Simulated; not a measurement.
**How far PBE and PBEsol part for BN, biaxial strain +0.69 %, plane normal [001], relaxed out of plane**

Consider BN in the zinc blende structure (space group F-43m, No. 216; a = 3.624 Å). Axes: x, y, z lie along the cube axes.

(Cell as relaxed with PBE.)

Levels (PAW, earlier PAW set): PBE (420 eV, spin-orbit coupling left out); PBEsol (420 eV, no SOC).

Each level relaxes its own structure.

| base | PBE | PBEsol |
|---|---|---|
| volume per atom | 5.95 Å³ | 5.86 Å³ |
| lattice parameter a | 362.4 pm | 360.5 pm |
| band gap | 4.46 eV | 4.29 eV |

Perturbation: biaxial strain +0.69 %, plane normal [001], relaxed out of plane (Cartesian); in-plane vectors clamped, the third vector and the atoms free.

```csv
quantity,PBE,PBEsol
"valence-band top at Γ (three highest levels, from the VBM)","0.00, -0.09, -0.09 eV","0.00, -0.10, -0.10 eV"
band gap,4.27 eV,4.10 eV
"pressure (mean of the normal stresses, compression positive)",-3.92 GPa,-4.00 GPa
```

PBE's band gap lies 0.17 eV above PBEsol's; PBE's pressure lies 0.08 GPa above PBEsol's. Neither level is exact; PBEsol is the comparison here, not a measurement.

Semilocal Kohn–Sham gaps tend to fall short of experiment. Stability against distortions was not tested.
